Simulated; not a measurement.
Consider this model of hydrogenated liquid or glassy (it is in mid-quench) carbon (C₆₀H₂₄). The frame is taken from the quench, at a set temperature of 1575 K (mean kinetic temperature of the ramp that ends there 2370 K), run with the CHGNet potential and a short-range wall. The volume is set by the preparation, not predicted. It is a model cell: composition and starting density were chosen by hand, and all elements were melted together. The stretch lasted under a few ps.

```
C5H2
1.0
    8.96082     0.00000     0.00000
    0.00000     8.96082     0.00000
    0.00000     0.00000     8.96082
C H
60 24
Direct
  0.66264   0.52737   0.19470
  0.55073   0.74932   0.69745
  0.37728   0.15987   0.81426
  0.00369   0.90255   0.84888
  0.64746   0.68021   0.43834
  0.19855   0.59877   0.75031
  0.30619   0.16093   0.17008
  0.62860   0.79935   0.54156
  0.86729   0.98237   0.79419
  0.99759   0.97990   0.28195
  0.93224   0.52997   0.07543
  0.94049   0.48338   0.67146
  0.66750   0.51554   0.48947
  0.32480   0.15886   0.36132
  0.59703   0.92208   0.22367
  0.14161   0.78638   0.39770
  0.46604   0.86825   0.72699
  0.72221   0.81386   0.22139
  0.20971   0.59079   0.03285
  0.86384   0.12860   0.83505
  0.10835   0.51227   0.65608
  0.22150   0.38443   0.38841
  0.70812   0.37908   0.85027
  0.45973   0.98892   0.61899
  0.17129   0.27756   0.70270
  0.26127   0.30291   0.13764
  0.48355   0.15199   0.35671
  0.25393   0.23680   0.82417
  0.14648   0.65824   0.89956
  0.11353   0.22765   0.57859
  0.21763   0.22915   0.43571
  0.78471   0.26531   0.75944
  0.46314   0.90662   0.87387
  0.96756   0.21750   0.54343
  0.53189   0.92668   0.47693
  0.89909   0.21042   0.39859
  0.88514   0.10594   0.27641
  0.57433   0.62978   0.80557
  0.82454   0.48009   0.19302
  0.57297   0.02598   0.35121
  0.37533   0.04439   0.09191
  0.65214   0.48806   0.74835
  0.56998   0.66736   0.94907
  0.88950   0.16692   0.14519
  0.87646   0.32507   0.64025
  0.48011   0.80655   0.99917
  0.86638   0.89835   0.64258
  0.47596   0.88819   0.13544
  0.18924   0.74458   0.25808
  0.01390   0.77064   0.90441
  0.22334   0.60832   0.18797
  0.66497   0.68285   0.27982
  0.91784   0.16086   0.99543
  0.57048   0.46694   0.60681
  0.41656   0.05432   0.93400
  0.60627   0.52709   0.02002
  0.58739   0.39209   0.95481
  0.09546   0.93442   0.40028
  0.24108   0.44794   0.25054
  0.44374   0.12913   0.66421
  0.88074   0.77930   0.65133
  0.88165   0.47923   0.96569
  0.82711   0.30222   0.40725
  0.06310   0.21446   0.95197
  0.29292   0.51268   0.99767
  0.79252   0.49831   0.51399
  0.44490   0.47525   0.59769
  0.84206   0.85273   0.19954
  0.14836   0.46234   0.54734
  0.94660   0.93038   0.56894
  0.21663   0.83222   0.19446
  0.01855   0.45079   0.13524
  0.26169   0.68514   0.68054
  0.93442   0.74751   0.01325
  0.53350   0.29956   0.02923
  0.09364   0.68732   0.43324
  0.17261   0.29436   0.04874
  0.85304   0.46935   0.30108
  0.53717   0.20634   0.62852
  0.53627   0.20382   0.46074
  0.10833   0.95639   0.53555
  0.86809   0.54626   0.77683
  0.03056   0.86152   0.20013
  0.60966   0.43131   0.25257
```

All values below come from PBE-D3(BJ), scalar-relativistic without spin-orbit coupling (plane waves to 420 eV, PAW). Sampling: one k-point at (1/4, 1/4, 1/4); Fermi-Dirac width 0.1 eV; no spin polarisation.

Task: What static pressure (without the ions' kinetic part) does the frame have on this sampling and cutoff?

Result: -23.0 kbar

Task: What forces act on the atoms?

Result: 
```csv
atom,Fx,Fy,Fz
C1,-0.16,-0.69,-2.34
C2,2.27,-2.08,-3.71
C3,2.55,-3.09,1.63
C4,-4.17,1.85,-1.99
C5,-0.05,-3.23,-2.85
C6,-1.03,2.05,-0.95
C7,1.64,-0.56,3.11
C8,-2.81,-1.60,-0.17
C9,4.26,-1.71,-1.46
C10,1.79,-3.24,1.60
C11,-3.08,-5.78,3.65
C12,0.45,-1.87,2.19
C13,-0.63,2.21,2.88
C14,4.05,-1.85,-4.02
C15,1.11,-1.35,0.54
C16,1.46,-1.47,-3.90
C17,-1.00,2.76,0.57
C18,-0.23,2.77,-0.92
C19,0.62,1.87,-3.67
C20,-3.70,2.53,1.33
C21,-3.17,-0.08,1.04
C22,-0.46,-1.40,-0.61
C23,-1.67,-3.07,-2.46
C24,1.29,-2.83,-1.77
C25,2.88,-0.77,4.51
C26,-2.05,2.50,-0.44
C27,-1.49,2.69,3.56
C28,-4.08,3.44,-3.40
C29,-0.65,0.04,1.53
C30,2.18,-3.02,-3.00
C31,-1.76,5.49,2.59
C32,1.47,-0.75,2.28
C33,-2.59,1.16,4.96
C34,-3.45,2.00,-1.68
C35,3.52,2.55,2.37
C36,-0.23,-1.39,2.69
C37,4.63,-0.30,3.12
C38,2.58,0.83,-7.22
C39,-0.44,4.26,-5.29
C40,-1.05,-5.13,0.30
C41,1.79,-1.31,-2.33
C42,-3.89,3.32,0.31
C43,-1.75,-0.47,4.84
C44,-0.63,0.03,-8.44
C45,2.13,1.82,2.65
C46,3.46,-1.48,-2.29
C47,-2.24,-0.58,3.41
C48,-1.58,3.07,-1.09
C49,0.79,-2.63,1.70
C50,2.83,-3.56,3.38
C51,-0.66,-3.31,0.76
C52,0.36,-2.30,0.84
C53,2.12,1.11,0.57
C54,1.47,0.65,-2.03
C55,-1.40,-1.14,-0.66
C56,-1.28,5.41,6.28
C57,2.22,-4.52,1.42
C58,-2.36,1.43,3.04
C59,0.48,-1.07,-1.19
C60,1.12,2.06,1.69
H61,-0.45,-0.49,0.54
H62,1.11,1.25,1.12
H63,-1.84,0.65,-0.92
H64,-2.35,-0.90,1.02
H65,0.21,-0.95,-0.53
H66,-1.52,0.26,-0.40
H67,1.14,0.08,0.24
H68,-1.56,-0.94,0.19
H69,0.46,1.22,-0.18
H70,0.84,1.60,-2.27
H71,1.10,2.80,-2.67
H72,-0.23,1.55,-2.02
H73,0.24,-1.24,0.90
H74,1.23,-0.15,-1.43
H75,1.11,0.83,-1.04
H76,-1.00,-1.21,2.90
H77,0.76,0.75,0.19
H78,1.80,-0.59,3.18
H79,-1.55,0.21,-0.06
H80,-0.82,0.80,-1.55
H81,-0.36,1.21,-2.89
H82,2.17,-1.12,-2.94
H83,-1.68,3.53,0.77
H84,-0.62,0.58,0.39
```
(forces in eV/Å)
